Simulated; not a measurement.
## SiO2, alloy series

Take SiO2 in the rutile structure (space group P4_2/mnm, No. 136) as the base.

```cif
data_O4Si2
_chemical_formula_sum 'Si2 O4'
_space_group_name_H-M_alt 'P42/mnm'
_space_group_IT_number 136
_space_group_name_Hall '-P 4n 2n'
_cell_length_a 4.23616
_cell_length_b 4.23616
_cell_length_c 2.69045
_cell_angle_alpha 90.000
_cell_angle_beta 90.000
_cell_angle_gamma 90.000
loop_
_atom_site_label
_atom_site_type_symbol
_atom_site_symmetry_multiplicity
_atom_site_Wyckoff_symbol
_atom_site_fract_x
_atom_site_fract_y
_atom_site_fract_z
_atom_site_occupancy
Si1 Si 2 a 0.00000 0.00000 0.00000 1
O1 O 4 g 0.19301 0.19301 0.50000 1
```

The other end (x = 1) is SiC$_{2}$ in the rutile structure (space group P4_2/mnm, No. 136; a hypothetical phase, not in the database extracts checked): 10.15 Å³/atom, gap zero; this end may not be an ambient phase.

C replaces a fraction x of O; each row is one arrangement (x, atoms in the cell, starting space group or random), fully relaxed.

Computed with PBE, no spin-orbit coupling.

Candidates:
(a) x(C) = 0.5, 12 atoms, Pmm2
(b) x(C) = 0.25, 12 atoms, Cmmm
(c) x(C) = 0.375, 12 atoms, Pm (arrangement B)
(d) x(C) = 0.125, 12 atoms, Cm

Notes on the quantities. mixing energy: to 0.01 eV only: unlike meshes or grids; against an end that may be hypothetical.

Order them by mixing energy, lowest first.

(c) x(C) = 0.375, 12 atoms, Pm (arrangement B) (-0.27 eV/atom), (a) x(C) = 0.5, 12 atoms, Pmm2 (+0.04 eV/atom), (d) x(C) = 0.125, 12 atoms, Cm (+0.10 eV/atom), (b) x(C) = 0.25, 12 atoms, Cmmm (+0.23 eV/atom)

Other magnetic orders, which the real material may have, were not ruled out. Each cell is one ordered arrangement of few atoms, which overstates ordering effects compared with a random alloy. Stability against distortions was not tested. Spin-polarised in the final run: SiCO; the other runs are not. Under x(C) = 0.5, 12 atoms, Pmm2 the cell changed shape so far that it is another structure. Under x(C) = 0.375, 12 atoms, Pm (arrangement B) the cell also sheared and stretched, and silicon atoms moved well off their rutile sites, so its low energy is that of a strongly distorted structure, not of a rutile solid solution. A zero or small gap of Si2CO3 and Si4C3O5 can be the functional's error rather than a property of the material.
